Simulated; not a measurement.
Start from Cd in the hcp (Mg type) structure (space group P6_3/mmc, No. 194; a = 2.962 Å, c = 5.798 Å; close-packed planes stacked along the Cartesian z axis).

Method: r2SCAN/PAW, spin-orbit coupling left out.

For the base:

| Property | Value |
|---|---|
| c/a ratio | 1.957 |
| Shortest interatomic distance | 2.962 Å |
| Band gap | zero |

One thing is altered: cell and atoms relaxed at a pressure of 0.7 GPa.

Predict the new c/a ratio.

The c/a ratio falls by 0.013 to 1.944.

What does the calculation give for the shortest interatomic distance after the change?

The shortest interatomic distance falls by 0.007 Å (2.962 Å → 2.955 Å).

What does the calculation give for the band gap after the change?

The band gap remains zero.

Load acts through the strain it causes; cell and atoms are relaxed under it. No phonon test of stability was made. No dispersion term is included.
